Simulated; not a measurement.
Step 5 of a relaxation of a melt-quenched model of amorphous Si$_{24}$O$_{49}$H$_{2}$. It is a model cell: composition and starting density were chosen by hand, and all elements were melted together.

```xyz
75
Lattice="10.4716 0.0000 0.0000 0.0000 10.4716 0.0000 0.0000 0.0000 10.4716" Properties=species:S:1:pos:R:3 pbc="T T T"
Si     3.9284     2.9949     2.2459
Si     2.5257     6.7856    10.4386
Si     3.1475     2.4296     7.2609
Si     2.3073     5.3326     7.7474
Si     7.5064     1.2052     7.8796
Si     9.2118     9.7463     0.3519
Si     9.4615    10.1884     6.0274
Si     1.0865     0.6903     5.5719
Si     3.2657     6.5880     4.9391
Si     7.7819     7.2370    10.2448
Si     5.9871     3.4164     6.2848
Si     8.5112     3.4284     9.5214
Si     7.1423     0.5649     2.2237
Si     4.6683     0.0754     8.6407
Si     6.7244     3.4715     3.2173
Si     3.4892     0.5253     3.8931
Si    10.2658     6.8915     1.0267
Si     4.1000     0.3635     1.0790
Si     7.1385     5.0677     8.4820
Si     3.2561     5.8544     2.6477
Si     1.2890     9.5417     0.1698
Si     7.3786     8.6764     4.4283
Si     4.7019     9.1729     5.9276
Si     7.9086     6.2563     2.5867
O      6.9484     3.9991     9.7525
O      4.4146     5.9843     3.8615
O      1.9249     0.2118     4.2674
O      7.4350     7.1544     3.8431
O      3.9722    10.1442     2.6090
O      2.9452     4.3067     2.2183
O      4.4021     0.1350     5.2023
O      6.1928     4.7820     7.2025
O      7.1479     6.8101     1.2184
O      3.7383     1.9991     0.9883
O      5.8567     0.6118     1.2873
O      8.0105     8.8686    10.1620
O      7.3899     1.9855     3.0280
O      6.2116     8.6933     5.5613
O      8.4852     1.8872     9.0062
O      8.8235     9.0055     5.1170
O      6.9799     6.6288     8.9643
O      0.5538     9.8760     6.5183
O      3.0208     5.7415     6.3138
O      6.1976     0.6297     8.6094
O      4.4574     2.9075     6.4169
O      9.9763     1.0730     5.1824
O      3.6711     2.1330     3.6238
O      3.5679     6.7067     1.2477
O     10.4214     8.6339     1.1230
O      3.0116     6.0316     9.0895
O      3.5979     1.2665     8.2981
O      6.3251     3.7648     4.7582
O      2.0282     8.2766     9.9443
O      8.5781     0.3572     1.3523
O      0.7661     5.8091     7.6564
O     10.4585    10.2749     9.8925
O      4.5474     9.3422     7.5396
O      1.9383     1.8410     6.3298
O      9.3129     6.6532    10.2036
O      7.1082     9.7678     3.2585
O      2.1123     6.4908     3.7135
O      2.2438     0.0465     0.9171
O      3.5996     8.1055     5.3946
O      5.4327     3.6234     2.2571
O      2.5255     3.7349     8.0024
O      7.0665     2.2965     6.7640
O      7.7538     4.6609     2.7822
O      9.5318     6.4820     2.3909
O      4.3384    10.0051    10.1222
O      8.7406     4.5544     8.2873
O      8.3728    10.4919     7.1917
O      1.1883     6.1704     0.7318
O      9.5930     3.6297     0.2338
H     10.4507     5.2698     7.8793
H      9.6547     2.9593     0.9575
```

Calculation: PBE, scalar-relativistic without spin-orbit coupling (plane waves to 420 eV, PAW). Sampling: the zone centre alone; Fermi-Dirac width 0.02 eV; no spin polarisation.

Question: List the forces that the calculation returns.

Answer: 
```csv
atom,Fx,Fy,Fz
Si1,0.00,0.05,0.02
Si2,0.00,0.02,0.00
Si3,-0.05,-0.01,-0.01
Si4,-0.02,0.01,-0.03
Si5,-0.01,0.01,-0.01
Si6,-0.03,-0.03,0.03
Si7,-0.07,-0.02,0.01
Si8,0.03,0.04,-0.01
Si9,-0.02,0.00,0.03
Si10,-0.05,0.01,0.01
Si11,-0.07,0.05,-0.02
Si12,0.01,-0.08,0.01
Si13,-0.02,-0.01,0.00
Si14,-0.03,0.05,0.01
Si15,-0.03,0.00,-0.01
Si16,0.00,0.04,0.05
Si17,0.00,0.02,-0.03
Si18,-0.02,0.00,-0.02
Si19,-0.02,-0.02,0.01
Si20,0.00,-0.01,0.00
Si21,-0.01,-0.07,0.03
Si22,-0.01,-0.04,-0.03
Si23,-0.04,-0.03,-0.01
Si24,0.02,-0.03,-0.02
O25,0.01,0.04,-0.02
O26,0.01,0.00,-0.01
O27,-0.02,0.01,-0.03
O28,-0.02,0.02,-0.02
O29,0.01,-0.03,-0.06
O30,-0.02,-0.02,0.00
O31,0.00,0.00,-0.01
O32,0.02,0.00,-0.01
O33,0.02,0.00,-0.01
O34,0.02,0.02,-0.02
O35,-0.01,-0.01,0.01
O36,0.03,-0.02,-0.02
O37,0.04,0.04,-0.03
O38,0.03,0.03,0.01
O39,-0.01,0.02,0.00
O40,0.04,-0.02,0.00
O41,-0.01,0.02,0.00
O42,0.00,-0.01,0.01
O43,0.02,0.04,0.03
O44,0.03,-0.04,-0.03
O45,0.02,0.03,0.01
O46,0.01,0.02,-0.01
O47,-0.01,-0.02,-0.01
O48,0.01,0.02,0.01
O49,0.00,0.06,-0.05
O50,0.00,-0.02,-0.01
O51,0.03,0.02,0.02
O52,0.09,-0.10,-0.01
O53,0.00,0.00,0.03
O54,-0.01,-0.03,0.04
O55,-0.05,-0.05,0.00
O56,0.02,-0.01,-0.01
O57,-0.01,0.00,0.00
O58,0.00,-0.02,0.00
O59,0.02,0.00,0.03
O60,-0.01,0.07,0.03
O61,-0.01,0.00,0.00
O62,-0.02,0.01,0.05
O63,0.04,-0.01,-0.01
O64,0.01,-0.04,0.01
O65,0.00,-0.02,0.01
O66,0.00,0.00,0.02
O67,-0.04,0.02,0.05
O68,0.02,0.01,0.02
O69,0.02,-0.03,0.00
O70,0.01,0.01,-0.06
O71,0.05,0.01,0.03
O72,-0.01,-0.02,-0.03
O73,0.03,-0.51,0.72
H74,0.04,0.03,0.01
H75,-0.03,0.52,-0.69
```
(forces in eV/Å)
